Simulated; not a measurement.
```yaml
crystal:
  lattice:
    - [4.04958, 0.00000, 0.00000]
    - [-2.02479, 3.50704, 0.00000]
    - [0.00000, 0.00000, 66.66737]
  atoms:
    - { symbol: Ga, position: [0.33333, 0.66667, 0.00021] }
    - { symbol: As, position: [0.33333, 0.66667, 0.03761] }
    - { symbol: Ga, position: [0.66667, 0.33333, 0.05019] }
    - { symbol: As, position: [0.66667, 0.33333, 0.08763] }
    - { symbol: Ga, position: [0.33333, 0.66667, 0.10022] }
    - { symbol: As, position: [0.33333, 0.66667, 0.13767] }
    - { symbol: Ga, position: [0.66667, 0.33333, 0.15026] }
    - { symbol: As, position: [0.66667, 0.33333, 0.18771] }
    - { symbol: Ga, position: [0.33333, 0.66667, 0.20030] }
    - { symbol: As, position: [0.33333, 0.66667, 0.23775] }
    - { symbol: Ga, position: [0.66667, 0.33333, 0.25035] }
    - { symbol: As, position: [0.66667, 0.33333, 0.28780] }
    - { symbol: Ga, position: [0.33333, 0.66667, 0.30039] }
    - { symbol: As, position: [0.33333, 0.66667, 0.33784] }
    - { symbol: Ga, position: [0.66667, 0.33333, 0.35043] }
    - { symbol: As, position: [0.66667, 0.33333, 0.38788] }
    - { symbol: Ga, position: [0.33333, 0.66667, 0.40048] }
    - { symbol: As, position: [0.33333, 0.66667, 0.43793] }
    - { symbol: Ga, position: [0.66667, 0.33333, 0.45052] }
    - { symbol: As, position: [0.66667, 0.33333, 0.48797] }
    - { symbol: Ga, position: [0.33333, 0.66667, 0.50057] }
    - { symbol: As, position: [0.33333, 0.66667, 0.53802] }
    - { symbol: Ga, position: [0.66667, 0.33333, 0.55061] }
    - { symbol: As, position: [0.66667, 0.33333, 0.58806] }
    - { symbol: Ga, position: [0.33333, 0.66667, 0.60065] }
    - { symbol: As, position: [0.33333, 0.66667, 0.63810] }
    - { symbol: Ga, position: [0.66667, 0.33333, 0.65070] }
    - { symbol: As, position: [0.66667, 0.33333, 0.68815] }
    - { symbol: Ga, position: [0.33333, 0.66667, 0.70074] }
    - { symbol: As, position: [0.33333, 0.66667, 0.73818] }
    - { symbol: Ga, position: [0.66667, 0.33333, 0.75077] }
    - { symbol: As, position: [0.66667, 0.33333, 0.78821] }
    - { symbol: Ga, position: [0.33333, 0.66667, 0.80082] }
    - { symbol: As, position: [0.33333, 0.66667, 0.83826] }
    - { symbol: Al, position: [0.66667, 0.33333, 0.85062] }
    - { symbol: As, position: [0.66667, 0.33333, 0.88796] }
    - { symbol: Al, position: [0.33333, 0.66667, 0.90043] }
    - { symbol: As, position: [0.33333, 0.66667, 0.93775] }
    - { symbol: Al, position: [0.66667, 0.33333, 0.95016] }
    - { symbol: As, position: [0.66667, 0.33333, 0.98752] }
```

Values marked by level come from PBE (plane waves to 420 eV, PAW); HSE06 (plane waves to 420 eV, PAW). Geometries and values that name no level are of the first. Spin–orbit coupling is left out; PBE gaps are too small against experiment. Its k-point mesh 9×9×1, Fermi–Dirac width 0.01 eV. HSE06 ran on meshes of its own (6×6×1); its edges and gaps are taken over the mesh and over extra points off it, mostly where PBE has its edges.

**Question.** This cell holds two materials in layers. Name them, and give its gap.

**Answer.** A (0001) superlattice of 17 layers of GaAs and 3 of AlAs (both in the wurtzite type), in-plane lattice that of GaAs; the cell holds Ga17As20Al3 (GaAs and AlAs held in this type, which need not be the stable form).
| Quantity | Value |
|---|---|
| PBE gap of the superlattice over the mesh and listed points off it | 0.29 eV |
| HSE06 gap of the superlattice over the mesh and listed points off it | 1.10 eV |
